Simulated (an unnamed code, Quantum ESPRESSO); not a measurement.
## PbF4 (I4/mmm, 5 atoms in the cell) computed with different codes at matched settings

Relaxation of cell and atoms.

```
PbF4
1.0
   -2.17509     2.17509     3.98494
    2.17509    -2.17509     3.98494
    2.17509     2.17509    -3.98494
Pb F
1 4
Direct
  0.00000   0.00000   0.00000
  0.74815   0.74815   0.00000
  0.25185   0.25185   0.00000
  0.50000   0.00000   0.50000
  0.00000   0.50000   0.50000
```

Shared settings, as the unnamed code writes them: kpoints.mp_grid.grid = 6 6 6; scf.occupations.method = fixed. Potentials and cutoffs stand in the table.

```tsv
code	model	final volume (Å³/atom)	gap on the mesh (eV)	cutoff
Quantum ESPRESSO	PBEsol, GBRV 1.5 ultrasoft (PBESOL) pseudopotentials	14.97	2.070	40 Ry
unnamed code	PBEsol, PAW files made with PBE	15.50	2.095	default
```

Gaps are read on the mesh.

On the unnamed code's run: spin-orbit coupling is off.

The spread over the programs that give each value: final volume within 0.53 Å³/atom; gap on the mesh within 0.025 eV.

The programs treat the finite-basis stress differently while the cell relaxes: the unnamed code adds an estimate of it.

The starting cell comes from a database of computed structures (which also holds hypothetical and non-ambient phases and stackings), without a prior relaxation at this level. Its lattice was rescaled by a random factor within 2.5 % of one.

Left out of this page: SIESTA (failed or unconverged).

Keys are those of the unnamed code.
